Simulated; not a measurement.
Defect: interstitial O in fcc Pt, neutral cell. The step: one O atom jumps by itself; the atom moves 1.97 Å along (0.50, 0.00, 0.00) of the unit cell; the moving atom starts with neighbours 4 Pt at 1.99 Å and ends with 4 Pt at 1.99 Å. A PBE band (plane-wave PAW, a 3×3×3 k-point mesh shifted by half a step, 32 host sites, 28 SCF runs with any check of the saddle's order, static, no finite-size correction) gives a forward barrier of 1.46 eV. The saddle point's order was not checked, and it lies on a symmetry element of the cell, where a band can be held. Sites that were not tried may lie lower.

Single points at the band's start and saddle point can refine it. Rough cost of one point, in units of the band's mean SCF on the same machine:

| Level | Cost of one point |
|---|---|
| PBE, a 5×5×5 k-point mesh shifted by half a step | about 4 |
| r2SCAN at 500 eV, a 3×3×3 k-point mesh shifted by half a step | about 3 |

**Question.** Which of these move the barrier by more than 0.1 eV, and how far does each move it?

**Answer.** PBE, a 5×5×5 k-point mesh shifted by half a step: 0.00 eV; r2SCAN at 500 eV, a 3×3×3 k-point mesh shifted by half a step: +0.18 eV. Each functional is compared with PBE at the same k-points.

The program is a code for electronic structure.
